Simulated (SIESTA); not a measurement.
A user runs SIESTA on ZnGa2O4 (Fd-3m, 14 atoms in the cell) and asks whether the run is sound. The aim is a self-consistent single point with DFT, GGA revPBE, numerical atomic orbitals DZP, PseudoDojo PBE standard norm-conserving potentials (rewritten from UPF to PSML).

Cell that was meant: a = 5.8902 Å, b = 5.8902 Å, c = 5.8902 Å, α = 60.00°, β = 60.00°, γ = 60.00°.

Part of the input:

```
XC.authors                   revPBE
PAO.BasisSize                DZP
PAO.EnergyShift              0.005 Ry
PAO.SplitNorm                0.001
PAO.SplitTailNorm            false
MeshCutoff                   400 Ry
%block kgrid.MonkhorstPack
    3   0   0  0.0
```

Output, abridged:

```
reinit: Reading from file input.fdf

reinit: System Name: ZnGa2O4
reinit: System Label: ZnGa2O4

   [... lines left out ...]

outcell: Cell vector modules (Ang)   :    5.890199    5.890199    5.890199
outcell: Cell angles (23,13,12) (deg):     60.0000     60.0000     60.0000
outcell: Cell volume (Ang**3)        :    144.5024
new_DM -- step:     1
Initializing Density Matrix...

Attempting to read DM from file... Failed...
DM filled with atomic data:

InitMesh: MESH = 60 x 60 x 60 = 216000
InitMesh: Mesh cutoff (required, used) =   400.000   430.166 Ry

stepf: Methfessel-Paxton step function
       Using Hermite-Gauss polynomials of order  0
        iscf     Eharris(eV)        E_KS(eV)     FreeEng(eV)     dDmax    Ef(eV) dHmax(eV)
   scf:    1   -23083.016427   -23239.760956   -23239.771743 35.352302 -1.849845 39.076234
   scf:    2   -23338.200557   -23306.844058   -23306.844058 19.521364 -4.503822  2.643000
   scf:    3   -23309.612834   -23308.493006   -23308.493006  3.894269 -4.923620  1.307776
   scf:    4   -23308.769024   -23308.685267   -23308.685267  1.817336 -5.227928  0.485718
   scf:    5   -23308.707061   -23308.697491   -23308.697491  0.439622 -5.441181  0.065102
   [... 13 lines left out ...]
   scf:   19   -23308.697932   -23308.697932   -23308.697932  0.000020 -5.448417  0.000027
   scf:   20   -23308.697932   -23308.697932   -23308.697932  0.000015 -5.448421  0.000019
   scf:   21   -23308.697932   -23308.697932   -23308.697932  0.000011 -5.448423  0.000014
   scf:   22   -23308.697932   -23308.697932   -23308.697932  0.000009 -5.448425  0.000010
SCF Convergence by DM+H criterion
max |DM_out - DM_in|         :     0.0000085802
max |H_out - H_in|      (eV) :     0.0000099826
SCF cycle converged after 22 iterations

Using DM_out to compute the final energy and forces

siesta: E_KS(eV) =           -23308.6979

siesta: E_KS - E_eggbox =    -23308.6979

siesta: Atomic forces (eV/Ang):
     1   -0.000634   -0.000634   -0.000633
     2    0.000634    0.000634    0.000633
     3    0.000000   -0.000000    0.000000
     4    0.000000   -0.000000    0.000000
     5    0.000000    0.000000   -0.000000
     6    0.000000    0.000000   -0.000000
     7    0.357775   -0.357592    0.357773
     8    0.357591   -0.357775   -0.357774
     9    0.357774    0.357775   -0.357590
    10   -0.357775    0.357592   -0.357773
   [... lines left out ...]
siesta: FreeEng =    -23308.697932
siesta: Cell volume =        144.502384 Ang**3
siesta:         191.98394837        162.05555535  kBar
   [... lines left out ...]
     4     0.316012   12.683988  Ga
     5     0.316012   12.683988  Ga
     6     0.315864   12.684136  Ga
     7    -0.402290    6.402290  O
     8    -0.402290    6.402290  O
     9    -0.402290    6.402290  O
    10    -0.402290    6.402290  O
    11    -0.402278    6.402278  O
    12    -0.402278    6.402278  O
    13    -0.402290    6.402290  O
    14    -0.402290    6.402290  O
 Total    -0.000000
```

**Question.** Is this run sound? If not, what is wrong?

**Answer.** The run is not sound. The fault is a split norm that is too small. The split norm sets the radius at which the second zeta parts from the first, and with too small a value the two orbitals come out very similar, so that the second adds little useful freedom. To fix it, use the usual split norm. The run converged in 22 iterations without an error; against the sound input the free energy goes up by 119 meV/atom, the pressure goes from 15.26 to 19.20 GPa, the largest force goes from 0.554 to 0.622 eV/Å and the gap on the mesh goes from 2.887 to 2.805 eV. The full log also holds: “* WARNING: effective split_norm is quite small. Orbitals will be very similar.”.

The sound input it was made from differs as follows (other fixes are possible):
```diff
-PAO.SplitNorm                0.001
-PAO.SplitTailNorm            false
```

With that input, the run converged in 14 iterations: free energy E − TS -23310.3597 eV; top of the valence band (on the code's own zero) -6.41 eV; gap on the k-point mesh 2.89 eV; pressure 15.26 GPa; largest force (vector length) 0.554 eV/Å (DFT, GGA revPBE, numerical atomic orbitals DZP, PseudoDojo PBE standard norm-conserving potentials (rewritten from UPF to PSML)).

On the sound input: the starting cell has typed, rounded lattice constants, without a prior relaxation at this level. Values carry the incompleteness of an atom-centred basis. With a pressure of about 15 GPa the cell is away from its equilibrium volume at this level.
